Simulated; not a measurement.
## CaAs (P-62m, No. 189; start COD 1537450)

Calculation: r²SCAN (plane waves, PAW).

Settings: plane-wave cutoff 560 eV, 12×12×10 k mesh (along the axes of the cell as run), Fermi–Dirac smearing 0.05 eV, scalar-relativistic PAW data made under PBE.

Cell (measured lattice):

```xyz
12
Lattice="7.8580 0.0000 0.0000 -3.9290 6.8052 0.0000 0.0000 0.0000 5.9210" Properties=species:S:1:pos:R:3 pbc="T T T"
As     3.9290     2.2684     4.6776
As     3.9290     2.2684     1.2434
As     0.0000     4.5368     4.6776
As     0.0000     4.5368     1.2434
As     0.0000     0.0000     4.2039
As     0.0000     0.0000     1.7171
Ca    -1.2180     2.1096     0.0000
Ca     2.7110     4.6956     0.0000
Ca     2.4360     0.0000     0.0000
Ca    -2.5342     4.3894     2.9605
Ca     1.3948     2.4159     2.9605
Ca     5.0684     0.0000     2.9605
```

For CaAs (P-62m, No. 189; start COD 1537450), the band gap is 0.24 eV (on the SCF k mesh) and the direct gap at Γ is 1.39 eV.

Note: cell and atoms aren't relaxed at this level (largest force 0.40 eV/Å).

Spin–orbit coupling is not included; it can close a gap this small.

Static lattice: no zero-point or thermal effects.

Computing time: around 13 core-minutes (rough).
